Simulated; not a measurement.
**rock-salt TaN (1 1 0) on tetragonal HfO2 (1 0 0), 4 O added to 9 surface sites at each interface (film strained to the substrate, started from cuts of the bulks and a machine-learned relaxation; slabs Hf24O48 and N24Ta24O8, which can lie off the formulas)**

A periodic stack without vacuum, rock-salt TaN (1 1 0) on tetragonal HfO2 (1 0 0), 4 O added to 9 surface sites at each interface (film strained to the substrate, started from cuts of the bulks and a machine-learned relaxation; slabs Hf24O48 and N24Ta24O8, which can lie off the formulas): substrate slab Hf24O48, film N24Ta24O8, surface cells [[1, -1], [3, 0]] and [[0, -2], [2, -2]], film strained by -0.1 and +3.2 %, outermost planes HfO/HfO and NTa/NTa as cut, which need not be the usual terminations and can put a slab off its formula.

The start was prepared with a machine-learned potential, and the result is one local minimum, with the in-plane cell held and forces under 0.04 eV/Å; the film can end far from its bulk form. The HfO2 slab has also left the tetragonal form it was cut from: its Hf planes, evenly spaced in the tetragonal bulk, have drawn together in pairs along the stack.

The numbers are results of PBE (plane waves to 420 eV, PAW), not measurements. Spin–orbit coupling is left out; the runs are not spin-polarised; PBE gaps are too small against experiment. Its k-point mesh 5×3×1, Fermi–Dirac width 0.05 eV.

- interface area: 56.9 Å²
- period: 28.89 Å
- heights between the nearest atoms of the two slabs at the two interfaces: 0.49 and 1.22 Å
- Hf–Ta contacts across the interfaces within 1.22 times the sum of covalent radii: 6, mean 3.70 Å
- Hf–O contacts across the interfaces within 1.22 times the sum of covalent radii: 3, mean 2.17 Å
- O–Ta contacts across the interfaces within 1.22 times the sum of covalent radii: 2, mean 1.92 Å

```
CELL_PARAMETERS angstrom
      6.37884     0.00133    -0.12114
      6.11022     8.92049     0.11492
     -0.17062     1.18691    28.93393
ATOMIC_POSITIONS crystal
  Hf 0.62252 0.21383 0.04045
  Hf 0.64275 0.57511 0.04092
  Hf 0.62478 0.89475 0.04852
  Hf 0.12625 0.88514 0.08510
  Hf 0.10484 0.22451 0.08613
  Hf 0.14085 0.54707 0.08433
  O  0.83986 0.98070 0.03109
  O  0.79293 0.33724 0.03819
  O  0.84911 0.66493 0.03318
  O  0.36470 0.14115 0.03801
  O  0.31145 0.44577 0.01760
  O  0.37983 0.81896 0.03602
  O  0.92228 0.11355 0.09185
  O  0.93514 0.45609 0.09320
  O  0.92075 0.78737 0.09738
  O  0.42006 0.30165 0.09846
  O  0.40731 0.61318 0.09412
  O  0.39980 0.95978 0.10306
  Hf 0.51032 0.25036 0.17050
  Hf 0.50765 0.58209 0.17058
  Hf 0.51708 0.91230 0.17204
  Hf 0.00489 0.91249 0.21567
  Hf 0.00286 0.24864 0.21520
  Hf 0.00654 0.57742 0.21617
  O  0.70162 0.01944 0.16547
  O  0.70605 0.35244 0.16344
  O  0.70304 0.68408 0.16518
  O  0.21897 0.18818 0.15899
  O  0.21966 0.51689 0.15906
  O  0.22158 0.83848 0.15923
  O  0.81299 0.14389 0.22243
  O  0.80836 0.47690 0.22302
  O  0.81612 0.80737 0.22420
  O  0.29395 0.31934 0.22780
  O  0.29810 0.64462 0.22830
  O  0.29316 0.98045 0.22714
  Hf 0.40115 0.27084 0.30044
  Hf 0.39966 0.60624 0.30041
  Hf 0.40316 0.93713 0.29890
  Hf 0.89343 0.93375 0.34487
  Hf 0.89310 0.27151 0.34331
  Hf 0.89537 0.60160 0.34613
  O  0.59527 0.03966 0.29286
  O  0.59204 0.37598 0.29333
  O  0.59532 0.70801 0.29349
  O  0.11285 0.20359 0.28753
  O  0.11232 0.53482 0.29022
  O  0.11325 0.86847 0.28882
  O  0.70455 0.16338 0.35160
  O  0.70215 0.50064 0.35175
  O  0.69851 0.83269 0.35284
  O  0.19171 0.32696 0.35802
  O  0.18417 0.67511 0.35842
  O  0.18414 0.00845 0.35580
  Hf 0.27091 0.29859 0.43320
  Hf 0.24655 0.64044 0.43221
  Hf 0.25357 0.97495 0.42663
  Hf 0.80669 0.97173 0.48198
  Hf 0.76100 0.30313 0.46941
  Hf 0.77531 0.61197 0.47890
  O  0.48202 0.04602 0.44038
  O  0.47386 0.39946 0.41969
  O  0.47825 0.74587 0.43302
  O  0.99646 0.22993 0.41531
  O  0.99996 0.55044 0.41825
  O  0.99523 0.89999 0.41733
  O  0.56249 0.21060 0.48573
  O  0.53825 0.52851 0.48354
  O  0.60788 0.74903 0.53164
  O  0.02011 0.37396 0.48453
  O  0.96772 0.72747 0.47731
  O  0.04165 0.04700 0.48291
  N  0.44216 0.31334 0.64505
  N  0.98409 0.28746 0.63916
  N  0.48445 0.78489 0.64207
  N  0.97087 0.77223 0.64009
  N  0.45154 0.54389 0.68693
  N  0.98571 0.53033 0.69339
  N  0.48725 0.03638 0.68952
  N  0.98409 0.03769 0.68794
  N  0.02843 0.25580 0.74627
  N  0.52686 0.25444 0.74529
  N  0.04494 0.75586 0.74398
  N  0.49723 0.75541 0.74248
  N  0.99341 0.51935 0.79346
  N  0.50811 0.52481 0.79774
  N  0.99747 0.02276 0.79360
  N  0.52425 0.01771 0.79604
  N  0.57828 0.23449 0.85186
  N  0.03818 0.23690 0.85116
  N  0.55739 0.74035 0.85115
  N  0.05236 0.73775 0.84701
  N  0.57758 0.45556 0.89728
  N  0.08898 0.47379 0.90067
  N  0.55942 0.98241 0.89872
  N  0.03710 0.00355 0.89602
  Ta 0.73358 0.28962 0.68996
  Ta 0.24787 0.28160 0.69118
  Ta 0.73174 0.78806 0.69484
  Ta 0.20246 0.79450 0.68365
  Ta 0.25606 0.53333 0.62858
  Ta 0.74327 0.51900 0.64148
  Ta 0.22336 0.05681 0.64390
  Ta 0.68150 0.82084 0.58309
  Ta 0.27542 0.26670 0.80048
  Ta 0.76309 0.27317 0.79701
  Ta 0.28234 0.76829 0.80163
  Ta 0.77077 0.76416 0.79198
  Ta 0.73816 0.50642 0.74164
  Ta 0.26593 0.51026 0.74414
  Ta 0.77375 0.00502 0.73783
  Ta 0.27001 0.00584 0.74585
  Ta 0.84371 0.21741 0.91280
  Ta 0.31718 0.22645 0.89734
  Ta 0.80918 0.75448 0.89453
  Ta 0.33875 0.50787 0.95489
  Ta 0.30575 0.47997 0.84611
  Ta 0.80810 0.48546 0.85191
  Ta 0.28877 0.98456 0.84908
  Ta 0.81043 0.98704 0.84880
  O  0.35880 0.01794 0.58362
  O  0.47969 0.54347 0.59130
  O  0.81452 0.91132 0.54873
  O  0.94435 0.57091 0.59579
  O  0.57463 0.25096 0.95486
  O  0.09385 0.21744 0.94650
  O  0.02122 0.70007 0.95102
  O  0.51673 0.58542 0.97531
```
